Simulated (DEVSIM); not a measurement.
Device: TiN/TiO2/p-In0.53Ga0.47As capacitor, at 300 K.

```tsv
layer (left to right)	material	thickness (nm)	Na (cm⁻³)
1	TiO2	3.00	-
2	In0.53Ga0.47As	800	5e17
```

Metal gate on the left, work function 4.7 eV. Fixed charge at the semiconductor interface -1.9e10 cm⁻² (in units of +e); no interface traps.

The device is made up for the run: typed textbook-type constants, with dimensions and the other settings drawn at random. Values at 300 K.

| parameter | TiO2 | In0.53Ga0.47As |
|---|---|---|
| gap (eV) | 3.2 | 0.74 |
| affinity (eV) | 3.9 | 4.51 |
| permittivity | 60 | 13.9 |
| Nc (cm⁻³) | - | 2.1e17 |
| Nv (cm⁻³) | - | 7.7e18 |

Simulated with DEVSIM: 1D Poisson equation in equilibrium, Boltzmann statistics, complete ionisation; no quantum confinement or tunnelling. Metal contacts follow the ideal Schottky-Mott rule: no Fermi-level pinning, no interface dipoles.

Task: Give the band bending (positive: bands bend down) and minority sheet density.

Result: 
```
Vg (V)  ψs (V)  minority carriers (cm⁻²)
------  ------  ------------------------
-0.55   -0.060                     < 1e8
-0.4     0.074                     < 1e8
-0.25    0.218                     < 1e8
-0.1     0.364                     < 1e8
0.05     0.511                     < 1e8
0.2      0.659                    1.3e10
```
